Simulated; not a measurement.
## Input and output of a self-consistent single point for a (001) slab of CdSe (cut from a parent of space group no. 216; 8 atoms in the cell) (unnamed code)

Method: LDA (PW92), harder PAW files (source: dft) made with PBE (plane waves; the unnamed code).

This input was run:

Unnamed-code input:
```yaml
# CdSe
crystal:
  lattice:
    - [4.342017, 0.000000, 0.000000]
    - [-4.342017, 4.342017, 0.000000]
    - [0.000000, 0.000000, 20.746000]
  atoms:
    - { symbol: Cd, position: [0.005421, -0.004015, 0.463074] }
    - { symbol: Cd, position: [-0.008908, 0.496759, 0.314788] }
    - { symbol: Cd, position: [-0.004602, -0.002736, 0.758392] }
    - { symbol: Cd, position: [0.005677, 0.500764, 0.612725] }
    - { symbol: Se, position: [0.508556, 0.502777, 0.240872] }
    - { symbol: Se, position: [0.504813, 0.006847, 0.388811] }
    - { symbol: Se, position: [0.487821, 0.492915, 0.537750] }
    - { symbol: Se, position: [0.501223, 0.006690, 0.683578] }
basis:
  ecutwfc: 580.0
kpoints:
  mp_grid:
    grid: [6, 4, 1]
hamiltonian:
  xc: lda
  pseudopotentials:
    kind: paw
    source: dft
scf:
  occupations:
    method: cold
    width: 0.1
output:
  forces: true
  eigenvalues: true
  stress: true
```

Output, abridged:

```
Pseudopotentials: kind: paw
Pseudopotential: Cd, paw, valence charge 20
Pseudopotential: Se, paw, valence charge 16
Crystal: 8 atoms, lattice volume = 391.127 Å³
Basis set: ecut = 580 eV, 12361 PW (Γ)
Bands: 87, of which v1, the nominal top of the filled ones, is band 72 counted from 1 (71 counted from 0)
Symmetry: 1 space group operations
Space group: P1 (ITA 1), of the structure as read, at distance tolerance 7.3e-5 Å
k-points: 14 of 24 (time reversal used)
PAW frozen core: Cd, regenerated for the run's functional, and the local potential with it
PAW frozen core: Se, regenerated for the run's functional, and the local potential with it
Initial density: superposition of atomic densities (neutral atoms: chi_scale 0, normalization atom)
Initial wavefunctions: pseudopotential atomic-orbital guess
Eigensolver: davidson
Functional: x = slater, c = lda
SCF iter   1: F=—  HF=-54014.114835 eV  |F-HF|=—  |Δ(HF+E_count)|=         —  Δρ=2.89e-2  dr2=2.45e1  ethr=3.10e-3  ⟨swp⟩=6.4  Hψ=4424  notcnv=0  defer=35
all-band conjugate gradients solve this SCF's bands
preconditioner: auto → Resta (q_TF=auto, 2.310 Å⁻¹)
SCF iter   2: F=—  HF=-54019.732151 eV  |F-HF|=—  |Δ(HF+E_count)|=    5.62e0  S|Δr|=   1.52e-7  Δρ=5.06e-2  dr2=2.91e2  ethr=3.10e-3  ⟨swp⟩=3.1  Hψ=2019  notcnv=0  defer=131  recentre
preconditioner: auto → LDOS
SCF iter   3: F=—  HF=-54012.688240 eV  |F-HF|=—  |Δ(HF+E_count)|=    7.04e0  S|Δr|=   6.11e-2  Δρ=2.23e-2  dr2=1.97e1  ethr=3.10e-3  ⟨swp⟩=2.8  Hψ=1997  notcnv=0  defer=105
SCF iter   4: F=—  HF=-54011.141275 eV  |F-HF|=—  |Δ(HF+E_count)|=    1.55e0  S|Δr|=   5.97e-2  Δρ=1.26e-2  dr2=1.20e0  ethr=3.10e-3  ⟨swp⟩=2.0  Hψ=1466  notcnv=0  defer=129
SCF iter   5: F=—  HF=-54011.344152 eV  |F-HF|=—  |Δ(HF+E_count)|=   2.03e-1  S|Δr|=    0.00e0  Δρ=1.68e-2  dr2=2.47e1  ethr=8.33e-4  ⟨swp⟩=3.0  Hψ=1872  notcnv=0  defer=128  recentre
SCF iter   6: F=—  HF=-54011.028179 eV  |F-HF|=—  |Δ(HF+E_count)|=   3.16e-1  S|Δr|=    0.00e0  Δρ=1.10e-2  dr2=8.54e0  ethr=8.33e-4  ⟨swp⟩=2.4  Hψ=1522  notcnv=0  defer=118
SCF iter   7: F=—  HF=-54010.804725 eV  |F-HF|=—  |Δ(HF+E_count)|=   2.23e-1  S|Δr|=    0.00e0  Δρ=2.85e-3  dr2=5.05e-2  ethr=8.33e-4  ⟨swp⟩=1.6  Hψ=1293  notcnv=0  defer=117
SCF iter   8: F=—  HF=-54010.930019 eV  |F-HF|=—  |Δ(HF+E_count)|=   1.25e-1  S|Δr|=    0.00e0  Δρ=8.83e-3  dr2=5.73e0  ethr=3.50e-5  ⟨swp⟩=2.0  Hψ=1722  notcnv=0  defer=117
SCF iter   9: F=—  HF=-54010.800830 eV  |F-HF|=—  |Δ(HF+E_count)|=   1.29e-1  S|Δr|=    0.00e0  Δρ=1.80e-3  dr2=2.77e-1  ethr=3.50e-5  ⟨swp⟩=1.8  Hψ=1483  notcnv=0  defer=117
SCF iter  10: F=—  HF=-54010.795139 eV  |F-HF|=—  |Δ(HF+E_count)|=   5.69e-3  S|Δr|=    0.00e0  Δρ=7.28e-4  dr2=1.38e-2  ethr=3.50e-5  ⟨swp⟩=1.3  Hψ=1213  notcnv=0  defer=114
SCF iter  11: F=—  HF=-54010.794560 eV  |F-HF|=—  |Δ(HF+E_count)|=   5.79e-4  S|Δr|=    0.00e0  Δρ=7.11e-4  dr2=7.69e-3  ethr=9.57e-6  ⟨swp⟩=1.0  Hψ=1122  notcnv=0  defer=114
   [... 2 lines left out ...]
SCF iter  14: F=—  HF=-54010.793865 eV  |F-HF|=—  |Δ(HF+E_count)|=   7.51e-5  S|Δr|=    0.00e0  Δρ=1.25e-4  dr2=5.56e-4  ethr=1.19e-6  ⟨swp⟩=1.0  Hψ=1098  notcnv=0  defer=114
SCF iter  15: F=—  HF=-54010.793842 eV  |F-HF|=—  |Δ(HF+E_count)|=   2.29e-5  S|Δr|=    0.00e0  Δρ=2.15e-5  dr2=1.23e-5  ethr=3.86e-7  ⟨swp⟩=1.0  Hψ=1098  notcnv=0  defer=114
SCF iter  16: F=—  HF=-54010.793967 eV  |F-HF|=—  |Δ(HF+E_count)|=   1.26e-4  S|Δr|=    0.00e0  Δρ=1.10e-5  dr2=3.33e-6  ethr=8.55e-9  ⟨swp⟩=2.0  Hψ=1608  notcnv=0  defer=116
SCF iter  17: F=—  HF=-54010.793967 eV  |F-HF|=—  |Δ(HF+E_count)|=   3.24e-7  S|Δr|=    0.00e0  Δρ=7.04e-6  dr2=7.06e-7  ethr=2.31e-9  ⟨swp⟩=1.6  Hψ=1121  notcnv=0  defer=116
SCF iter  18: F=—  HF=-54010.793967 eV  |F-HF|=—  |Δ(HF+E_count)|=   1.22e-7  S|Δr|=    0.00e0  Δρ=4.40e-6  dr2=1.44e-7  ethr=4.90e-10  ⟨swp⟩=2.0  Hψ=1508  notcnv=0  defer=116
SCF iter  19: F=-54010.793967 eV  HF=-54010.793967 eV  |F-HF|=3.10e-8  |Δ(HF+E_count)|=   2.58e-8  S|Δr|=    0.00e0  Δρ=2.12e-6  dr2=3.65e-8  ethr=6.94e-11  ⟨swp⟩=13.3  Hψ=5585  notcnv=0
SCF 1 converged in 19 iterations: F = -54010.793967 eV  dr2 = 3.65e-8
SCF converged after 19 iterations
Stability not checked (fill_not_monotonic)
Free energy (F): -54010.793967 eV
Harris-Foulkes:  -54010.793967 eV  (|F-HF|=3.10e-8)
Internal energy: -54010.793467 eV  (E = F + TS)
E sigma→0 (E₀):  -54010.793800 eV
Entropy (-TS):   -0.000500 eV (-0.062 meV/atom)
Fermi energy:    2.182552 eV
Step filling:    the computed levels leave a gap of 0.0282 eV = 0.3 smearing widths
--- Per-component energies (eV) ---
  E_band       = -4369.684648
  E_kinetic    = 3611.565026
  E_local      = -91383.711915  (includes V_loc(G=0)·N_el)
  E_nonlocal   = 3904.396351
  E_hartree    = 40041.825088
  E_xc         = -1488.149324
  E_vxc        = -1558.994331  (∫ρ·V_xc dr)
  E_paw        = -21728.444111  (= ΣΔE_a)
  E_vpaw       = 973.417076  (= ΣTr[D̂ρ^β])
  E_aug_tail   = -0.000944  (compensation charges beyond the density's cutoff)
  E_ewald      = 13019.789204
  E_core_change = 11.937158  (= ΣΔE_core)
  E_smearing   = -0.000500  (= −TS)
  E_closure    = 0.000000  (closes the sum)
  Σ components = -54010.793967   (vs F -54010.793967, Δ=0.00e0)
--- Forces (eV/Å), atoms counted from 1 ---
  atom   1  Cd    -0.19762423    -0.04093328    -0.27896412
  atom   2  Cd     0.14587182     0.18158789    -0.44745720
  atom   3  Cd    -0.06747851     0.01768805    -0.43232947
  atom   4  Cd    -0.15831189     0.11656729    -0.64785190
  atom   5  Se    -0.18399386    -0.00128996     0.59068903
  atom   6  Se     0.20772548    -0.23187296     0.40665388
  atom   7  Se     0.18182726     0.12681511     0.26679259
  atom   8  Se     0.07198084    -0.16856312     0.54247719
  max |Σ_I F_I| component: 1.00e-5 eV/Å
--- Stress (GPa, compression-positive) ---
       -2.477529      -0.006144      -0.087901
       -0.006144      -1.702268      -0.122818
       -0.087901      -0.122818      -1.582889
  P = ⅓ Tr σ = -1.9209 GPa (-19.209 kbar)
  The stress holds the Pulay correction. Without it, at fixed plane waves, as pw.x and ABINIT print it: P = -1.9240 GPa
--- Band table (eV; the first three rows and the last of 14) ---
  k-point 0: bands = ["-100.3098", "-99.9572", "-99.3928", "-98.8658", "-61.4864", "-61.4430", "-61.4100", "-61.1127", "-61.0969", "-61.0815", "-60.5419", "-60.5320", "-60.5229", "-60.0205", "-60.0134", "-59.9742", "-45.7963", "-45.7947", [...]
  k-point 1: bands = ["-100.3098", "-99.9572", "-99.3928", "-98.8658", "-61.4865", "-61.4430", "-61.4100", "-61.1127", "-61.0969", "-61.0815", "-60.5420", "-60.5319", "-60.5229", "-60.0205", "-60.0134", "-59.9742", "-45.7963", "-45.7947", [...]
  k-point 2: bands = ["-100.3098", "-99.9572", "-99.3928", "-98.8658", "-61.4865", "-61.4430", "-61.4099", "-61.1128", "-61.0969", "-61.0815", "-60.5420", "-60.5319", "-60.5229", "-60.0206", "-60.0134", "-59.9742", "-45.7963", "-45.7947", [...]
  k-point 13: bands = ["-100.3098", "-99.9572", "-99.3928", "-98.8658", "-61.4864", "-61.4430", "-61.4101", "-61.1127", "-61.0969", "-61.0816", "-60.5419", "-60.5319", "-60.5230", "-60.0205", "-60.0134", "-59.9743", "-45.7964", "-45.7947", [...]
```

The run converged in 19 iterations.

The starting cell comes from a database of computed structures (which also holds hypothetical and non-ambient phases and stackings), without a prior relaxation at this level. The slab is cut from that crystal, and its faces are unrelaxed. Its atoms were displaced at random. Spin polarisation is off, though cut faces can carry moments; the slab shows no gap. The two faces of this cut differ, and no dipole correction was used.

Cost on one core of a shared machine: roughly 70 s.
